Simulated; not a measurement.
# What tensor shear ε_xy = +1.43 % does to Ir

Base system: Ir in the fcc (Cu type) structure (space group Fm-3m, No. 225; a = 3.872 Å; relaxed with 0.1 eV smearing). Axes: x, y, z lie along the cube axes.

It is then changed as follows: a pure shear with ε_xy = ε_yx = 0.0143, atoms relaxed at fixed cell.

The values are results of DFT with PBE, PAW potentials and a 420 eV plane-wave cutoff, no spin-orbit coupling, not measurements. k-mesh 29×29×29 (Γ-centred); smearing 0.1 eV (Fermi–Dirac).

The space group changes from Fm-3m (No. 225) to Immm (No. 71) and the energy goes up by 9.5 meV/atom. The pressure (mean of the normal stresses, compression positive) goes from zero to 0.4 GPa and the band gap is still zero. The stress (xx, yy, zz, yz, xz, xy; compression positive) amounts to (0.6, 0.6, 0.0, 0.0, 0.0, -7.3) GPa.

Final structure:

```xyz
1
Lattice="0.0277 1.9358 1.9358 1.9358 0.0277 1.9358 1.9635 1.9635 0.0000" Properties=species:S:1:pos:R:3 pbc="T T T"
Ir     0.0000     0.0000     0.0000
```

Cost of the whole job for the changed cell (relaxation, final SCF and bands): about 100 core-seconds (a rough figure).

The cells carry an imposed strain or load. No phonon test of stability was made. All final runs are without spin polarisation.
